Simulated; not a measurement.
# A computed series for InAgTe2: point defects

Start from an 8-atom supercell of InAgTe2 in the chalcopyrite structure (space group I-42d, No. 122) at its relaxed geometry.

```
CELL_PARAMETERS angstrom
     -3.28467     3.28467     6.50197
      3.28467    -3.28467     6.50197
      6.56934     0.00000     0.00000
ATOMIC_POSITIONS crystal
  Ag 0.75000 0.75000 0.50000
  Ag 0.00000 0.00000 0.00000
  In 0.25000 0.25000 0.50000
  In 0.50000 0.50000 0.00000
  Te 0.11944 0.63056 0.49444
  Te 0.63056 0.11944 0.50556
  Te 0.37500 0.87500 0.00556
  Te 0.87500 0.37500 0.99444
```

One neutral defect a cell, atoms relaxed at fixed cell.

The values are results of PBE, scalar-relativistic without spin-orbit coupling, earlier PAW set, not measurements.

| change | largest displacement of a host atom from its site in the perfect cell, apart from a common shift of the host | pressure |
|---|---|---|
| perfect supercell | – | 0.0 GPa |
| Ag interstitial (started 2.66 Å from the nearest host atom) | 0.16 Å | 2.4 GPa |
| In interstitial (started 2.66 Å from the nearest host atom) | 0.09 Å | 5.3 GPa |
| Ag interstitial (started 2.81 Å from the nearest host atom) | 0.43 Å | 2.4 GPa |
| Li interstitial (started 2.81 Å from the nearest host atom), symmetric start | 0.10 Å | 2.6 GPa |
| In on a Ag site (antisite) | 0.81 Å | 2.5 GPa |

The cell is small, so the values are those of an ordered compound at a high defect concentration; dilute-limit values will differ. The mesh was chosen for an insulator and is coarse for gapless cells, among them all four with an interstitial, which hold an odd number of electrons. The Li interstitial had a symmetric start, kept the site's symmetry and may sit on a saddle. The In interstitial started unshaken on a site without symmetry; the other defects started slightly shaken. The final runs are not spin-polarised.
